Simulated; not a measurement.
The parent structure is Sr in the fcc (Cu type) structure (space group Fm-3m, No. 225).

```
Sr
1.0
    0.00000     2.96126     2.96126
    2.96126     0.00000     2.96126
    2.96126     2.96126     0.00000
Sr
1
Direct
  0.00000   0.00000   0.00000
```

The other end (x = 1) is Be in the fcc (Cu type) structure (space group Fm-3m, No. 225; a hypothetical phase, not in the database extracts checked): 7.80 Å³/atom, gap zero; this end may not be an ambient phase.

Calculations: PBEsol (plane waves to 420 eV, PAW, scalar-relativistic without spin-orbit coupling).

Before the change:

| Property | Result |
|---|---|
| Band gap | zero |
| Shortest interatomic distance | 4.188 Å |

Now apply this change: a fraction x = 0.667 of the Sr sites is given to Be, ordered in a cell of 3 atoms (starting symmetry I4/mmm) and fully relaxed.

Tabulated Pauling electronegativity and covalent radius: Sr 0.95, 1.95 Å; Be 1.57, 0.96 Å.

Starting cell:

```
CELL_PARAMETERS angstrom
      0.00000    -2.24106    -2.24106
      0.00000    -2.24106     2.24106
     -6.72319     2.24106     0.00000
ATOMIC_POSITIONS crystal
  Be 0.00000 0.00000 0.00000
  Sr 0.33333 0.33333 0.66667
  Be 0.66667 0.66667 0.33333
```

**Question.** What does the calculation give for the mixing energy, band gap and shortest interatomic distance after the change?

**Answer.** The mixing energy comes out as +0.51 eV/atom (to 0.01 eV only: unlike meshes or grids) (against an end that may be hypothetical); the band gap stays zero; the shortest interatomic distance decreases by 1.910 Å (4.188 Å → 2.278 Å).

These are small ordered cells, not random alloys; other orderings at the same x differ. Stability against distortions was not tested. Under x(Be) = 0.667, 3 atoms, I4/mmm the cell changed shape so far that it is another structure.

The program is a first-principles code.
